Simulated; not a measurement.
Density of states of SiC (F-43m) below the valence band maximum, the program with r2SCAN with spin-orbit coupling, rigid bands; cell volume 20.7 Å³.

(energy from edge (eV), 10⁻³ states/eV/cell): (0.006, 46.6); (0.031, 141); (0.056, 180); (0.081, 209); (0.106, 231); (0.131, 250); (0.156, 268); (0.181, 283); (0.206, 298); (0.231, 312); (0.256, 326); (0.281, 339); (0.319, 357); (0.344, 368); (0.369, 381); (0.394, 392); (0.419, 404); (0.444, 416); (0.469, 427); (0.494, 439); (0.519, 452); (0.544, 464); (0.569, 475); (0.594, 488)

Problem. What effective density of states at 300 K does this give (∫ g(E) exp(−E/k_BT) dE, both spins, divided by the cell's size)?

Solution. 1.3e20 cm⁻³, a density-of-states mass of 3.0 mₑ, valleys and band degeneracy included.

Geometry: cell and atoms relaxed with PBEsol.
